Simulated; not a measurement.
SiH4 on the (101) surface of alpha cristobalite (a metastable polymorph) (every outer O closed by H; a constructed slab, bottom: O), one in a cell of 44 Å², energies for each. Energies are against SiH4(g), without zero-point or thermal terms; each row is named by its start (#2, #3: further inequivalent places of a kind).

Host crystal: alpha cristobalite, with a band gap (PBE, scalar-relativistic without spin-orbit coupling).

Method: PBE with D3(BJ) dispersion (plane waves to 420 eV, PAW).

Set-up: 35 atoms, 9.2 Å thick at the start with caps and adatoms under the adsorbate (thin: gaps and levels are the slab's own); mesh 4x3x1; 0.01 eV smearing; dipole correction on; 15 atoms held, the rest relaxed; each run with such symmetry as its start has; no spin, no spin-orbit, no U.

A negative adsorption energy means that the adsorbate is more stable on the surface than in its reference. Starts that drift may end in the same place. Heights count from the host atoms within 0.3 Å of the top one.

| starting site | E_ads (eV) | height (Å) | nearest host atom (Å) | bonded to | change of the vacuum step (eV) | lateral drift (Å) |
|---|---|---|---|---|---|---|
| top H | -0.26 | 2.02 | H 2.83 | none within bonding distance | -0.07 | 2.1 |
| top H #2 | -0.26 | 2.08 | H 2.83 | none within bonding distance | -0.10 | 2.1 |
| top O | -0.26 | 2.03 | H 2.82 | none within bonding distance | -0.08 | 1.8 |
